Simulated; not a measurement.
Structure of molten Si$_{30}$N$_{44}$Ti$_{3}$ (periodic cell): The frame is taken from the liquid, at a set temperature of 3300 K (mean kinetic temperature of the stretch 3407 K), run with the CHGNet potential and a short-range wall. N atoms were pushed apart under 1.9 Å during the dynamics, to hinder bonds among them. The volume is set by the preparation, not predicted. It is a model cell: composition and starting density were chosen by hand, and all elements were melted together. Levels lie close to the Fermi energy in this frame, and no moments were tried. The stretch lasted under a few ps.

```
CELL_PARAMETERS angstrom
      9.55219     0.00000     0.00000
      0.00000     9.55219     0.00000
      0.00000     0.00000     9.55219
ATOMIC_POSITIONS crystal
  Si 0.65263 0.03748 0.66370
  Si 0.74560 0.47654 0.51477
  Si 0.13016 0.66315 0.85768
  Si 0.79926 0.35269 0.78581
  Si 0.62437 0.70041 0.67835
  Si 0.02704 0.58325 0.64411
  Si 0.71699 0.80388 0.40515
  Si 0.36722 0.22361 0.66040
  Si 0.97329 0.10290 0.75889
  Si 0.23350 0.48541 0.12704
  Si 0.88244 0.54148 0.25536
  Si 0.70524 0.13954 0.98109
  Si 0.60798 0.84915 0.91944
  Si 0.79339 0.85948 0.15848
  Si 0.48132 0.35272 0.88797
  Si 0.42565 0.23973 0.25661
  Si 0.54912 0.59562 0.04472
  Si 0.80671 0.57559 0.92312
  Si 0.20694 0.25827 0.86972
  Si 0.06441 0.38286 0.53251
  Si 0.35324 0.54599 0.65869
  Si 0.45221 0.02519 0.38945
  Si 0.62793 0.25292 0.51201
  Si 0.50845 0.69770 0.42497
  Si 0.00641 0.85890 0.90167
  Si 0.15442 0.89872 0.53572
  Si 0.36700 0.75206 0.90184
  Si 0.71403 0.35349 0.18827
  Si 0.95888 0.36526 0.05334
  Si 0.90401 0.03034 0.41296
  N  0.03636 0.85156 0.42309
  N  0.32686 0.10141 0.27867
  N  0.48308 0.63837 0.59932
  N  0.94933 0.50800 0.81459
  N  0.66191 0.66719 0.83702
  N  0.32184 0.90110 0.41028
  N  0.71319 0.37258 0.63388
  N  0.12671 0.35220 0.02201
  N  0.74191 0.10991 0.54219
  N  0.30183 0.73905 0.34508
  N  0.44185 0.87306 0.77026
  N  0.51531 0.35228 0.35951
  N  0.94934 0.53308 0.08270
  N  0.47327 0.75641 0.08522
  N  0.58720 0.25366 0.11775
  N  0.56085 0.87932 0.39434
  N  0.79859 0.28976 0.06481
  N  0.78956 0.95467 0.31939
  N  0.03037 0.68349 0.03110
  N  0.84597 0.79265 0.95051
  N  0.08160 0.01586 0.64651
  N  0.78383 0.69626 0.22897
  N  0.94760 0.53731 0.49781
  N  0.67681 0.86784 0.59534
  N  0.78280 0.41641 0.34365
  N  0.43068 0.40361 0.72000
  N  0.68858 0.64496 0.46882
  N  0.37784 0.16869 0.85956
  N  0.26629 0.37891 0.27311
  N  0.68903 0.21292 0.80843
  N  0.98104 0.17785 0.37076
  N  0.46972 0.11758 0.54497
  N  0.19497 0.85424 0.91707
  N  0.21626 0.24325 0.54476
  N  0.68052 0.48975 0.04366
  N  0.41947 0.47003 0.00707
  N  0.20500 0.54871 0.56175
  N  0.96820 0.27265 0.71115
  N  0.29432 0.60428 0.83748
  N  0.14393 0.68685 0.15868
  N  0.04676 0.13997 0.90612
  N  0.01226 0.75229 0.69045
  N  0.66473 0.00747 0.85375
  N  0.69118 0.98230 0.06145
  Ti 0.10825 0.67802 0.37405
  Ti 0.26449 0.01520 0.77532
  Ti 0.18001 0.22054 0.35226
```

These are PBE, scalar-relativistic without spin-orbit coupling (plane waves to 420 eV, PAW) values and carry that method's errors. Sampling: the zone centre alone; Fermi-Dirac width 0.1 eV; no spin polarisation. One k-point is coarse where levels lie close to the Fermi energy, as here: forces can move by some tenths of an eV/Å on a denser mesh.

Question: What static pressure (without the ions' kinetic part) does the frame have on this sampling and cutoff?

Answer: 6.47 GPa

Question: What forces act on the atoms?

Answer: 
| atom | Fx | Fy | Fz |
|---|---|---|---|
| Si1 | -0.86 | -4.04 | 3.39 |
| Si2 | 4.25 | 6.44 | -6.80 |
| Si3 | -1.25 | -0.26 | 0.03 |
| Si4 | 3.64 | -1.08 | -0.81 |
| Si5 | 0.40 | 4.85 | -4.89 |
| Si6 | 0.12 | 2.51 | 3.64 |
| Si7 | 4.66 | 3.89 | 0.09 |
| Si8 | -1.31 | 3.05 | -2.30 |
| Si9 | -0.54 | -0.89 | -3.02 |
| Si10 | 0.53 | -1.05 | -0.37 |
| Si11 | 0.82 | 3.87 | 0.24 |
| Si12 | -2.37 | 1.05 | 0.45 |
| Si13 | 1.50 | 1.67 | 0.58 |
| Si14 | -0.05 | 1.32 | -2.37 |
| Si15 | 1.08 | -2.23 | 0.33 |
| Si16 | 3.17 | 5.54 | -3.72 |
| Si17 | -3.60 | 0.05 | 0.16 |
| Si18 | 0.53 | 1.62 | 0.85 |
| Si19 | -4.25 | 0.78 | 2.56 |
| Si20 | 1.37 | -4.44 | 0.77 |
| Si21 | -2.19 | 0.64 | 2.25 |
| Si22 | -0.43 | -3.84 | 0.43 |
| Si23 | -1.10 | -1.22 | -2.03 |
| Si24 | -5.12 | 0.25 | 0.21 |
| Si25 | -1.26 | 2.22 | -0.54 |
| Si26 | 2.32 | 0.68 | 1.46 |
| Si27 | -0.53 | 4.25 | 0.63 |
| Si28 | -6.20 | 2.74 | 3.55 |
| Si29 | 0.63 | -3.05 | -1.99 |
| Si30 | 1.10 | 1.72 | 2.80 |
| N31 | -2.69 | 0.20 | -2.15 |
| N32 | 1.22 | -0.92 | -0.19 |
| N33 | -1.77 | 0.81 | -1.70 |
| N34 | -1.04 | 1.32 | -0.37 |
| N35 | -0.62 | -1.11 | 3.28 |
| N36 | -5.93 | -4.79 | 1.80 |
| N37 | -2.91 | 0.07 | -1.46 |
| N38 | 4.93 | 0.78 | -0.59 |
| N39 | 2.66 | 2.98 | -3.99 |
| N40 | 3.95 | 3.24 | 2.52 |
| N41 | -0.85 | -1.71 | 3.47 |
| N42 | 3.27 | -1.27 | 4.09 |
| N43 | -2.65 | 2.46 | 0.70 |
| N44 | 0.55 | -0.43 | -4.46 |
| N45 | -5.41 | -3.56 | 0.33 |
| N46 | -2.29 | -1.80 | -2.43 |
| N47 | 8.93 | -5.48 | -5.11 |
| N48 | -0.20 | -2.52 | -3.04 |
| N49 | 5.02 | -2.13 | 2.47 |
| N50 | -1.88 | -0.09 | 1.70 |
| N51 | 1.35 | -0.09 | 0.65 |
| N52 | -0.71 | 1.58 | 1.74 |
| N53 | -1.66 | -2.32 | -0.29 |
| N54 | 1.32 | -2.73 | 2.72 |
| N55 | 0.19 | -0.96 | -2.85 |
| N56 | 0.01 | -5.13 | -0.22 |
| N57 | -0.24 | -2.53 | 1.98 |
| N58 | 0.37 | 2.17 | 0.28 |
| N59 | 0.48 | 1.13 | -1.94 |
| N60 | -1.13 | 3.44 | 3.10 |
| N61 | 2.24 | 1.14 | -0.71 |
| N62 | 2.19 | 1.61 | 3.40 |
| N63 | -0.35 | -0.59 | -1.02 |
| N64 | 0.78 | 1.56 | 1.01 |
| N65 | 2.39 | 1.77 | 0.25 |
| N66 | -1.57 | 0.60 | 2.57 |
| N67 | -3.56 | -0.96 | -0.18 |
| N68 | -1.35 | 2.89 | -2.37 |
| N69 | -0.54 | 0.13 | -2.33 |
| N70 | 0.65 | -2.49 | -2.26 |
| N71 | 3.32 | -1.82 | 2.84 |
| N72 | 2.37 | 0.48 | 2.90 |
| N73 | -0.71 | -2.19 | -4.70 |
| N74 | 0.61 | -3.41 | 4.57 |
| Ti75 | -0.51 | -1.41 | -0.89 |
| Ti76 | -0.43 | -4.09 | 1.25 |
| Ti77 | -2.87 | -0.87 | 0.06 |
(forces in eV/Å)
